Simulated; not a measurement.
A structure of Ge 3C slid on a shuffle plane off equilibrium:

```yaml
crystal:
  lattice:
    - [4.07294, 0.00000, 0.00000]
    - [-2.03647, 3.52727, 0.00000]
    - [0.00000, 2.93939, 19.95323]
  atoms:
    - { symbol: Ge, position: [0.00000, 0.00000, 0.00000] }
    - { symbol: Ge, position: [0.94792, 0.89583, 0.12500] }
    - { symbol: Ge, position: [0.26389, 0.52778, 0.16667] }
    - { symbol: Ge, position: [0.21181, 0.42361, 0.29167] }
    - { symbol: Ge, position: [0.52778, 0.05556, 0.33333] }
    - { symbol: Ge, position: [0.47569, 0.95139, 0.45833] }
    - { symbol: Ge, position: [0.79167, 0.58333, 0.50000] }
    - { symbol: Ge, position: [0.73958, 0.47917, 0.62500] }
    - { symbol: Ge, position: [0.05556, 0.11111, 0.66667] }
    - { symbol: Ge, position: [0.00347, 0.00694, 0.79167] }
    - { symbol: Ge, position: [0.31944, 0.63889, 0.83333] }
    - { symbol: Ge, position: [0.68403, 0.36806, 0.95833] }
```

Method: PBE (plane waves to 420 eV, PAW). Spin–orbit coupling is left out. Its k-point mesh 12×12×2, Fermi–Dirac width 0.01 eV.

What forces act on the atoms (eV/Å, in the order given)?


```
atom     Fx      Fy      Fz
----  -----  ------  ------
Ge1   0.000  -0.085   0.141
Ge2   0.000  -0.045   0.059
Ge3   0.000   0.004   0.021
Ge4   0.000  -0.005   0.002
Ge5   0.000   0.005   0.013
Ge6   0.000  -0.005  -0.013
Ge7   0.000   0.005  -0.002
Ge8   0.000  -0.004  -0.021
Ge9   0.000   0.045  -0.059
Ge10  0.000   0.085  -0.141
Ge11  0.000  -0.213   0.473
Ge12  0.000   0.213  -0.473
```
